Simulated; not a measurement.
The parent structure is Mg in the hcp (Mg type) structure (space group P6_3/mmc, No. 194; relaxed with 0.1 eV smearing).

```xyz
2
Lattice="3.1952 0.0000 0.0000 -1.5976 2.7671 0.0000 0.0000 0.0000 5.1966" Properties=species:S:1:pos:R:3 pbc="T T T"
Mg     1.5976     0.9224     3.8974
Mg     0.0000     1.8448     1.2991
```

Cartesian axes are those of the cell as printed.

Computed with PBE (PAW; 420 eV plane waves; no spin-orbit coupling).

Now apply this change: the cell is stretched by 3.00 % along x with no lateral relaxation; the atoms relax in the strained cell.

Problem. Predict the stress tensor and what it implies for the stiffness.

Solution. Stress of the strained cell less that of the base (GPa, compression positive):
```
   -1.7     0.0     0.0
    0.0    -0.7     0.0
    0.0     0.0    -0.6
```

Then −Δσ_ii/ε with ε = 0.0300 gives secant stiffness values (nonlinear terms included at this strain): C11 ≈ 55 GPa, C12 ≈ 23 GPa and C13 ≈ 20 GPa.

Whether these cells are dynamically stable was not tested.
